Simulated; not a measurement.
Input and output of a self-consistent single point for SnTe (P1, 2 atoms in the cell) (unnamed code).

Level of theory: HSE06, harder PAW files (source: dft) made with PBE (plane waves; the unnamed code).

```
CELL_PARAMETERS angstrom
      0.00000     3.18581     3.18581
      3.18581     0.00000     3.18581
      3.18581     3.18581     0.00000
ATOMIC_POSITIONS crystal
  Sn 0.01095 0.00455 0.99664
  Te 0.48905 0.49545 0.50336
```

Reference input (self-consistent single point, DFT, PBEsol, plane waves, harder PAW files (source: dft) made with PBE): basis.ecutwfc = 640 eV; kpoints.mp_grid.grid = 5 5 5; hamiltonian.xc = pbesol; hamiltonian.pseudopotentials = {kind: paw, source: dft}; scf.occupations.method = methfessel_paxton; scf.occupations.width = 0.1 eV. This run's input differs from it in these lines:

Unnamed-code input:
```diff
@@ -9,8 +9,8 @@
 basis:
-  ecutwfc: 640.0
+  ecutwfc: 450.0
 kpoints:
   mp_grid:
-    grid: [5, 5, 5]
+    grid: [3, 3, 3]
 hamiltonian:
-  xc: pbesol
+  xc: hse06
   pseudopotentials:
```

Output (repeated stretches shortened):

```
   [... inner SCF lines left out ...]
SCF 1 stopped early in 4 iterations: F = -16707.573585 eV  dr2 = 1.36e-4
Functional: x = pbe(κ = 0.804, μ = 0.2195149727645171) + 0.25 (exact − pbe) at short range (hse, ω = 0.20786987370883472 Å⁻¹), c = pbe(β = 0.06672455060314922); HSE06 as pw.x's `hse` composes it (authors' and Libxc's form: `xc: wpbeh`)
Exchange kernel: α = 0.2500, screened, ω = 0.2079 Å⁻¹, Wigner–Seitz truncation, v(0) = 990.9587 eV·Å³, q-mesh 3×3×3, nearest image of the exchange supercell L …
SCF 2 stopped early in 6 iterations: F = -16715.899789 eV  dr2 = 5.77e-7
hybrid outer 1: dexx = +5.199e-3 eV, tail = 7.91e-6 eV
Exchange kernel: α = 0.2500, screened, ω = 0.2079 Å⁻¹, Wigner–Seitz truncation, v(0) = 990.9587 eV·Å³, q-mesh 3×3×3, nearest image of the exchange supercell L …
SCF 3 converged in 5 iterations: F = -16715.899821 eV  dr2 = 4.62e-10
hybrid outer 2: dexx = +1.914e-7 eV, tail = 2.86e-9 eV, Δε = 1.09e-3 eV (about 2.45e-5 eV left of the loop's levels), ΔF = 3.95e-3 eV/Å (tail 3.47e-4)
hybrid SCF converged: 2 outer / 11 inner (+4 warm-up), last move |dexx| = 1.91e-7 eV, tail = 2.86e-9 eV
Stability not checked (fock_operator)
Free energy (F): -16715.899821 eV
Frozen-core exchange: fock
Internal energy: -16715.899821 eV  (E = F + TS)
E sigma→0 (E₀):  -16715.899821 eV
Fermi energy:    10.585300 eV
--- Forces (eV/Å), atoms counted from 1 ---
  atom   1  Sn     0.00971364     0.06063185     0.11319689
  atom   2  Te    -0.00971415    -0.06064707    -0.11323304
--- Stress (GPa, compression-positive) ---
       -0.501081       0.004650       0.009126
        0.004650      -0.419317       0.057880
        0.009126       0.057879      -0.153135
  P = ⅓ Tr σ = -0.3578 GPa (-3.578 kbar)
  The stress holds the Pulay correction. Without it, at fixed plane waves, as pw.x and ABINIT print it: P = -18.7371 GPa
```

The run converged, with 15 iterations in all over 3 SCF loops. Against the reference run the pressure goes from -1.62 to -0.36 GPa, the largest force goes from 0.040 to 0.129 eV/Å and the gap on the mesh goes from 0.887 to 1.913 eV. Neither mesh holds the L point, near which SnTe's band edges lie, so both gaps are far too large. Cutoff, mesh and functional change together here, so none of these changes can be put down to the functional alone.

The starting cell comes from a database of computed structures (which also holds hypothetical and non-ambient phases and stackings), without a prior relaxation at this level. Its atoms were displaced at random from the sites of space group no. 225. Spin-orbit coupling is off. The unnamed code's pressure includes its estimate of the finite-basis (Pulay) stress. Without the estimate this run gives -18.74 GPa. The cutoff lies below the one recommended for these files.

Cost on one core of a shared machine: roughly 30 s.
